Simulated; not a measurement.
The parent structure is Mg3Sb2 (space group P-3m1, No. 164).

Levels (PAW): PBE (420 eV, spin-orbit coupling left out); r2SCAN (500 eV, no spin-orbit coupling).

Levels that relaxed their own cell: PBE and r2SCAN.

Measured: lattice parameter a 4.56187 Å (room temperature; as listed in arXiv:1807.00599); lattice parameter c 7.22944 Å (room temperature; as listed in arXiv:1807.00599).

Q: What do the calculations give for these quantities, and how do they miss?

A: 
```
level   lattice parameter a  lattice parameter c
------  -------------------  -------------------
PBE                 4.596 Å              7.272 Å
r2SCAN              4.567 Å              7.247 Å
```

Computed minus measured — lattice parameter a: PBE +0.7 %, r2SCAN +0.1 % (closest: r2SCAN); lattice parameter c: PBE +0.6 %, r2SCAN +0.2 % (closest: r2SCAN). Measured values not marked as corrected hold thermal and zero-point effects that the static-lattice runs lack.

Stability against distortions was not tested.
